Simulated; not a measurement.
Consider a (001) superlattice of 3 layers of BaO and 3 of ScAs (both in the rock salt type), in-plane lattice that of BaO; the cell holds Ba3O3Sc3As3.

The numbers are results of PBE (plane waves to 420 eV, PAW), not measurements. Scalar-relativistic, without spin–orbit coupling. Its k-point mesh 9×9×3, Fermi–Dirac width 0.05 eV.

### Question
Predict its period and gap.

### Answer
| Item | Value |
|---|---|
| period | 16.92 Å |
| in-plane lattice vector | 3.941 Å |
| strain of bulk ScAs held on this lattice, in plane and along the normal | +1.64 %, then -0.57 % |
| PBE gap of the superlattice by band count | none or nearly none, so that it is metallic at this level |
